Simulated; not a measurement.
Starting structure for the (11-21) surface of W2C in its 1x1 cell (cut with top plane C, bottom plane 2 C + 3 W), outermost plane spacing 0.96 Å in the ideal cut.

```yaml
crystal:
  lattice:
    - [7.09222, 0.00000, 0.00000]
    - [1.27955, 6.97584, 0.00000]
    - [0.00000, 0.00000, 27.00000]
  atoms:
    - { symbol: W, position: [0.17202, 0.17202, 0.30497] }
    - { symbol: W, position: [0.83852, 0.50630, 0.30525] }
    - { symbol: W, position: [0.50630, 0.83852, 0.30525] }
    - { symbol: C, position: [0.14119, 0.47453, 0.31204] }
    - { symbol: C, position: [0.47453, 0.14119, 0.31204] }
    - { symbol: W, position: [0.77720, 0.10942, 0.31883] }
    - { symbol: W, position: [0.10942, 0.77720, 0.31883] }
    - { symbol: W, position: [0.44370, 0.44370, 0.31911] }
    - { symbol: C, position: [0.61572, 0.61572, 0.35460] }
    - { symbol: W, position: [0.78774, 0.78774, 0.39008] }
    - { symbol: W, position: [0.45424, 0.12202, 0.39036] }
    - { symbol: W, position: [0.12202, 0.45424, 0.39036] }
    - { symbol: C, position: [0.75691, 0.09025, 0.39715] }
    - { symbol: C, position: [0.09025, 0.75691, 0.39715] }
    - { symbol: W, position: [0.39292, 0.72514, 0.40394] }
    - { symbol: W, position: [0.72514, 0.39292, 0.40394] }
    - { symbol: W, position: [0.05942, 0.05942, 0.40422] }
    - { symbol: C, position: [0.23144, 0.23144, 0.43970] }
    - { symbol: W, position: [0.40346, 0.40346, 0.47519] }
    - { symbol: W, position: [0.06996, 0.73774, 0.47547] }
    - { symbol: W, position: [0.73774, 0.06996, 0.47547] }
    - { symbol: C, position: [0.37263, 0.70597, 0.48226] }
    - { symbol: C, position: [0.70597, 0.37263, 0.48226] }
    - { symbol: W, position: [0.00864, 0.34086, 0.48905] }
    - { symbol: W, position: [0.34086, 0.00864, 0.48905] }
    - { symbol: W, position: [0.67514, 0.67514, 0.48933] }
    - { symbol: C, position: [0.84716, 0.84716, 0.52481] }
    - { symbol: W, position: [0.01918, 0.01918, 0.56030] }
    - { symbol: W, position: [0.68568, 0.35346, 0.56058] }
    - { symbol: W, position: [0.35346, 0.68568, 0.56058] }
    - { symbol: C, position: [0.98835, 0.32169, 0.56737] }
    - { symbol: C, position: [0.32169, 0.98835, 0.56737] }
    - { symbol: W, position: [0.62436, 0.95658, 0.57416] }
    - { symbol: W, position: [0.95658, 0.62436, 0.57416] }
    - { symbol: W, position: [0.29086, 0.29086, 0.57444] }
    - { symbol: C, position: [0.46288, 0.46288, 0.60992] }
    - { symbol: W, position: [0.63490, 0.63490, 0.64540] }
    - { symbol: W, position: [0.30139, 0.96918, 0.64569] }
    - { symbol: W, position: [0.96918, 0.30139, 0.64569] }
    - { symbol: C, position: [0.60407, 0.93740, 0.65248] }
    - { symbol: C, position: [0.93740, 0.60407, 0.65248] }
    - { symbol: W, position: [0.24008, 0.57230, 0.65927] }
    - { symbol: W, position: [0.57230, 0.24008, 0.65927] }
    - { symbol: W, position: [0.90658, 0.90658, 0.65955] }
    - { symbol: C, position: [0.07860, 0.07860, 0.69503] }
```

All values below come from PBE (plane waves to 420 eV, PAW).

Slab: 45 atoms, C15W30, 10.5 Å thick at the start; k 6x6x1, smearing 0.1 eV, dipole-corrected; all atoms relaxed; start symmetry kept, larger cells not searched; no spin, no spin-orbit, no U.

Q: Which atoms move most when this structure relaxes, how far, and what energy is gained?

A: the energy falls by 3.41 eV. Moves over a fifth of the largest (Å, atoms counted from 1):

```csv
atom,Δx,Δy,Δz
W2,0.06,-0.17,0.21
W3,-0.16,0.09,0.21
W42,-0.04,0.13,-0.23
W43,0.12,-0.07,-0.23
C4,0.01,0.03,-0.25
C5,0.03,0.00,-0.25
C40,-0.03,-0.01,0.24
C41,-0.01,-0.03,0.24
W1,-0.03,-0.02,0.23
C45,0.01,0.00,-0.22
W8,-0.09,-0.08,0.07
W44,0.00,0.00,-0.13
W38,-0.01,-0.11,0.02
W39,-0.11,0.01,0.02
W6,0.01,0.08,0.07
W7,0.08,-0.01,0.07
W37,0.07,0.06,-0.05
C9,-0.01,-0.01,-0.08
W19,0.00,0.00,0.06
W29,0.03,0.06,-0.01
W30,0.06,0.02,-0.01
```

Path of the relaxation:

```tsv
step	E − E_final (eV)	largest force component (eV/Å)
1	3.415	2.646
2	1.076	1.359
3	0.202	0.555
4	0.039	0.334
6	0.005	0.111
7	0.001	0.039
8	0.000	0.018
```
